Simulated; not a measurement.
# LiC, response to strain

The reference is LiC (space group Immm, No. 71).

```
CELL_PARAMETERS angstrom
     -1.78681     2.40241     2.65261
      1.78681    -2.40241     2.65261
      1.78681     2.40241    -2.65261
ATOMIC_POSITIONS crystal
  Li 0.73856 0.23856 0.50000
  Li 0.26144 0.76144 0.50000
  C  0.86924 0.00000 0.86924
  C  0.13076 0.00000 0.13076
```

Cartesian axes are those of the cell as printed.

Strains are applied to the cell and any free atomic positions relax; under biaxial strain the out-of-plane vector relaxes too; under stress the whole cell relaxes.

Method: plane-wave PAW DFT at the PBEsol level (unnamed code 420 eV), no SOC, earlier PAW set.

Notes on the quantities. energy relative to the base: free energy F; pressure: mean of the normal stresses, compression positive.

| case | energy relative to the base | volume per atom | band gap | pressure |
|---|---|---|---|---|
| base | 0 meV/atom | 11.39 Å³ | 3.16 eV | 0.00 GPa |
| biaxial strain −0.75 %, plane normal [001], relaxed out of plane | +0.5 meV/atom | 11.25 Å³ | 3.10 eV | 0.65 GPa |
| biaxial strain −0.60 %, plane normal [001], relaxed out of plane | +0.3 meV/atom | ___ | 3.11 eV | 0.52 GPa |
| biaxial strain −0.20 %, plane normal [001], relaxed out of plane | 0.0 meV/atom | 11.35 Å³ | 3.15 eV | 0.17 GPa |
| isotropic strain −4.52 % | +34 meV/atom | 9.91 Å³ | ___ | 8.24 GPa |
| isotropic strain +0.52 % | ___ | 11.57 Å³ | 3.19 eV | -0.69 GPa |
| isotropic strain +2.22 % | +6.8 meV/atom | 12.16 Å³ | 3.28 eV | -2.65 GPa |
| isotropic strain +5.79 % | +42 meV/atom | 13.48 Å³ | 3.44 eV | -5.56 GPa |
| uniaxial stress, 2 GPa tension along x | +2.0 meV/atom | 11.64 Å³ | 3.32 eV | – |
| uniaxial stress, 8 GPa compression along z | ___ | 10.68 Å³ | 2.98 eV | – |

What belongs in the blanks?


- biaxial strain −0.60 %, plane normal [001], relaxed out of plane, volume per atom: 11.27 Å³
- isotropic strain −4.52 %, band gap: 2.86 eV
- isotropic strain +0.52 %, energy relative to the base: +0.4 meV/atom
- uniaxial stress, 8 GPa compression along z, energy relative to the base: +24 meV/atom

Beyond what the load breaks, stability against distortions was not tested.
